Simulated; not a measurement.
Functionals compared on the (10-11) surface of alpha quartz in its 1x1 cell (cut with top plane O, bottom plane O), outermost plane spacing 0.59 Å in the ideal cut, in the program (plane waves, PAW). The structure was relaxed with PBE; the other rows are single points on it, each with its references at the same level. Cutoff 420 eV (500 eV for r2SCAN). Ionisation potential less electron affinity is the bulk band gap; PBE's edges come from a band calculation, the others move with the bulk's levels on the slab's mesh. HSE06 used the coarser mesh 3x2x1.

Slab: 36 atoms, O24Si12, 12.7 Å thick at the start; k 6x4x1, smearing 0.025 eV, dipole-corrected; all atoms relaxed; symmetry of the start imposed; no spin, no spin-orbit, no U. These notes are the PBE run's.

A dash marks a value that is undefined for that row or was read on another mesh.

```tsv
functional	surface energy (J/m²)	ionisation potential (eV)	electron affinity (eV)	gap of the slab on its k-mesh (eV)	highest filled level below the top vacuum level (eV)	rough cost of the single point
PBE	2.05	9.27	3.58	2.02	6.79	–
LDA	2.29	9.56	4.11	1.93	7.12	around 5 core-minutes (rough)
PBEsol	2.14	9.29	3.71	2.00	6.83	very roughly 5 core-minutes
RPBE	…	…	…	…	…	about 5 core-minutes (a rough figure)
r2SCAN	2.28	9.73	3.41	2.62	7.09	around 8 core-minutes (rough)
HSE06	2.25	10.64	3.13	–	–	very roughly 40 core-minutes
```

Problem. Fill in the missing entries.

Solution. 
- RPBE, surface energy (J/m²): 1.94
- RPBE, ionisation potential (eV): 9.17
- RPBE, electron affinity (eV): 3.26
- RPBE, gap of the slab on its k-mesh (eV): 2.10
- RPBE, highest filled level below the top vacuum level (eV): 6.66

The program is a code for electronic structure.
